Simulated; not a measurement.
AlB2-type AlB2: LDA at its full settings (plane-wave cutoff 520 eV, 24×24×18 k mesh (along the axes of the cell as run), Fermi–Dirac smearing 0.05 eV, scalar-relativistic PAW data made under PBE) and at cheaper ones, in a cell of 3 atoms with Γ-centred meshes.

| level and setting | lattice constant a (Å) | c axis length (Å) | bulk modulus B0 (GPa) |
|---|---|---|---|
| LDA | 2.974 | 3.231 | 192 |
| LDA (250 eV cutoff) | 2.980 | 3.241 | 182 |
| LDA (Γ point alone) | 2.740 | 5.363 | 129 |
| LDA (2×2×2 k mesh) | 2.947 | 3.395 | 191 |
| LDA (4×4×4 k mesh) | 2.972 | 3.244 | 208 |

Largest shifts from the full settings: lattice constant a -7.87 % (LDA (Γ point alone)), against a difference of -1.06 % of the full result from the reference 3.006 Å (measured, 300 K, no zero-point or thermal correction, Al-deficient sample, Al0.89B2; as tabulated in Loa et al. (2002), arXiv:cond-mat/0206051); lattice parameter c +66 % (LDA (Γ point alone)), against a difference of -0.74 % of the full result from the reference 3.255 Å (measured, 300 K, not corrected to a static lattice, Al-deficient sample, Al0.89B2; as tabulated in Loa et al. (2002), arXiv:cond-mat/0206051); bulk modulus -33 % (LDA (Γ point alone)), against a difference of +12.9 % of the full result from the reference 170 ± 1 GPa (measured, 300 K, no zero-point or thermal correction, Al-deficient sample, Al0.89B2; as tabulated in Loa et al. (2002), arXiv:cond-mat/0206051).

The full settings aren't shown to be converged themselves.

The program's density-functional and Hartree–Fock values are scalar-relativistic unless marked +SOC, with PAW data made under PBE.

Run with cheap settings on purpose, which may leave them unconverged: LDA (250 eV cutoff), LDA (2×2×2 k mesh), LDA (4×4×4 k mesh), LDA (Γ point alone).

The program is an electronic-structure code.
